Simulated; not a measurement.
System: BaFI (P4/nmm, No. 129). Method: dielectric-dependent PBEsol hybrid (PAW).

Run with plane-wave cutoff 460 eV, 6×6×4 k mesh (along the axes of the cell as run), Fermi–Dirac smearing 0.01 eV, scalar-relativistic PAW data made under PBE.

Cell (measured lattice):

BaFI is taken in the tetragonal space group P4/nmm, origin choice 1 (No. 129), Pearson symbol tP6. Conventional cell: a = 4.6540 Å, b = 4.6540 Å, c = 7.9620 Å, α = 90.00°, β = 90.00°, γ = 90.00°. Ba on 2c is coordinated by 4 F at 2.694 Å and 4 I at 3.581 Å and 1 I at 3.836 Å and 1 I at 4.126 Å. I on 2c is coordinated by 4 Ba at 3.581 Å and 1 Ba at 3.836 Å and 1 Ba at 4.126 Å. F on 2a is surrounded by 4 Ba at 2.694 Å (tetrahedral). (Neighbours: up to the widest gap in distance over summed covalent radii, below 1.35, at either atom; cation-cation and far metal-metal contacts left out.)

Q: Give the computed band gap.

A: 
- band gap: 5.66 eV (on the SCF k mesh)

Note: cell and atoms aren't relaxed at this level (largest force component 0.16 eV/Å, pressure -1.2 GPa).

Spin–orbit coupling is not included.

Computed values are for the static lattice.

The program is a first-principles code.
